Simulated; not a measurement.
Base system: Ag in the fcc (Cu type) structure (space group Fm-3m, No. 225; a = 4.148 Å; relaxed with 0.1 eV smearing). Axes: x, y, z lie along the cube axes.

Structures relaxed with Kohn–Sham DFT with the PBE functional, run with PAW and 420 eV plane waves, no spin-orbit coupling.

Base:

Simulated powder pattern, Mo Kα, λ = 0.71073 Å (kinematic, ideal powder, no thermal factors, no anomalous dispersion; the 14 strongest lines at most, above 2 %, up to 2θ = 40°):

| 2θ (°) | I/Imax (%) | hkl |
|---|---|---|
| 17.07 | 100 | (111) |
| 19.73 | 50 | (200) |
| 28.04 | 35 | (220) |
| 33.01 | 41 | (311) |
| 34.53 | 12 | (222) |

One thing is altered: a pure shear with ε_xy = ε_yx = 0.0143; the atoms relax in the strained cell.

After the change:

Simulated powder pattern, Mo Kα, λ = 0.71073 Å (kinematic, ideal powder, no thermal factors, no anomalous dispersion; the 14 strongest lines at most, above 2 %, up to 2θ = 40°):

```csv
2θ (°),d (Å),I/Imax (%),hkl
16.90,2.418,100,(111)
17.23,2.372,95,(1 -1 1)
19.73,2.074,98,(002)
27.64,1.488,12,(220)
28.05,1.466,45,(202)
28.46,1.446,11,(2 -2 0)
32.76,1.260,27,(311)
32.93,1.254,13,(113)
33.10,1.247,13,(1 -1 3)
33.29,1.241,26,(3 -1 1)
34.19,1.209,12,(222)
34.87,1.186,11,(2 -2 2)
```

The indices refer to the base's conventional cell; one index is shown for lines that coincide. The space group is now Immm (No. 71).

Whether these cells are dynamically stable was not tested.
